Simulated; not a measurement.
# A computed series for I4mm Co5Ge7: pressure series

Start from Co₅Ge₇ (space group I4mm, No. 107; a = 7.5333 Å, c = 5.7157 Å; non-magnetic; a known cobalt germanide, here with its computed, relaxed cell).

Cell and atoms are relaxed at each pressure.

All numbers come from DFT with PBEsol, PAW potentials and a 420 eV plane-wave cutoff, no SOC.

Notes on the quantities. enthalpy: H = E + PV relative to the base's energy.

```
variant                enthalpy  volume per atom
----------------  -------------  ---------------
base                          –         13.52 Å³
pressure −2 GPa   -0.17 eV/atom         13.69 Å³
pressure −1 GPa   -0.08 eV/atom                …
pressure 0.3 GPa  +0.03 eV/atom         13.49 Å³
pressure 0.7 GPa  +0.06 eV/atom         13.46 Å³
pressure 1.5 GPa  +0.13 eV/atom         13.39 Å³
pressure 3 GPa    +0.25 eV/atom         13.28 Å³
pressure 5 GPa    +0.42 eV/atom         13.13 Å³
pressure 7.5 GPa  +0.62 eV/atom         12.96 Å³
pressure 10 GPa   +0.82 eV/atom         12.81 Å³
```

Q: Fill in the withheld entries from the trend.

A: 
- pressure −1 GPa, volume per atom: 13.60 Å³

Load acts through the strain it causes; cell and atoms are relaxed under it. Stability against distortions was not tested. No other phases were tried under pressure. Starting moments died away, wholly or in part, for the base; another magnetic solution may exist. The final runs are not spin-polarised. An odd electron count without spin: Co5Ge7.
